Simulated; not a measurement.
System: SrZn2As2 (P-3m1, No. 164, 5 atoms in the cell; start mp-7770). Method: PBE0 (plane waves, PAW).

Numerical settings: plane-wave cutoff 460 eV, 6×6×4 k mesh (along the axes of the cell as run), Fermi–Dirac smearing 0.01 eV, scalar-relativistic PAW data made under PBE.

Cell (relaxed with PBEsol):

```
CELL_PARAMETERS angstrom
      4.18213     0.00000     0.00000
     -2.09107     3.62183     0.00000
      0.00000     0.00000     7.18519
ATOMIC_POSITIONS crystal
  Sr 0.00000 0.00000 0.00000
  Zn 0.66667 0.33333 0.37080
  Zn 0.33333 0.66667 0.62920
  As 0.66667 0.33333 0.72967
  As 0.33333 0.66667 0.27033
```

**Question.** What does this level give for the band gap?

**Answer.** 
- band gap: 1.82 eV

Note: cell and atoms aren't relaxed at this level (largest force component 0.08 eV/Å, pressure 2.5 GPa).

Spin–orbit coupling is not included.

Computed values are for the static lattice.

The result took very roughly 6 core-minutes.

A start named mp-… is a Materials Project structure, which need not be a measured phase.

The program is a first-principles code.
